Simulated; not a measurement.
A computed series for SnSe: pressure series

Consider SnSe in the GeS type structure (space group Pnma, No. 62).

```
SnSe
1.0
   11.22996     0.00000     0.00000
    0.00000     4.11178     0.00000
    0.00000     0.00000     4.23591
Sn Se
4 4
Direct
  0.61670   0.75000   0.57194
  0.88330   0.25000   0.07194
  0.38330   0.25000   0.42806
  0.11670   0.75000   0.92806
  0.35902   0.75000   0.98077
  0.14098   0.25000   0.48077
  0.64098   0.25000   0.01923
  0.85902   0.75000   0.51923
```

Cell and atoms are relaxed at each pressure.

The values are results of PBEsol-D3(BJ) (PAW; 420 eV plane waves; no SOC), earlier PAW set, not measurements.

Notes on the quantities. enthalpy: H = E + PV relative to the base's energy.

```
variant           band gap      density       enthalpy  shortest interatomic distance
----------------  --------  -----------  -------------  -----------------------------
base               0.21 eV   6.71 g/cm³              –                       273.0 pm
pressure −1 GPa    0.33 eV   6.56 g/cm³  -0.15 eV/atom                       274.1 pm
pressure 1.8 GPa      zero   6.96 g/cm³  +0.27 eV/atom                       271.2 pm
pressure 4.2 GPa      zero   7.24 g/cm³  +0.62 eV/atom                       269.2 pm
pressure 9 GPa        zero   7.66 g/cm³  +1.28 eV/atom                       266.8 pm
pressure 18 GPa       zero   8.28 g/cm³  +2.43 eV/atom                       262.8 pm
pressure 30 GPa       zero   8.94 g/cm³  +3.86 eV/atom                       258.0 pm
pressure 45 GPa       zero   9.62 g/cm³  +5.51 eV/atom                       252.8 pm
pressure 60 GPa       zero  10.31 g/cm³  +7.05 eV/atom                       247.7 pm
```

The mesh was chosen for an insulator and is coarse for the gapless case. From pressure 60 GPa on, the axis ratios lie over 15 % from the base's, so the cell there is far from its starting form. Load acts through the strain it causes; cell and atoms are relaxed under it. No phonon test of stability was made. Competing high-pressure phases were not computed. The final runs are not spin-polarised. Along this pressure series the structure jumps between pressure 1.8 GPa and pressure 4.2 GPa; cells beyond that are another form of it. The D3 term's C6 switches between coordination references near this geometry, which can add small steps to energies. The zero or small gap of SnSe can change with the level of theory.
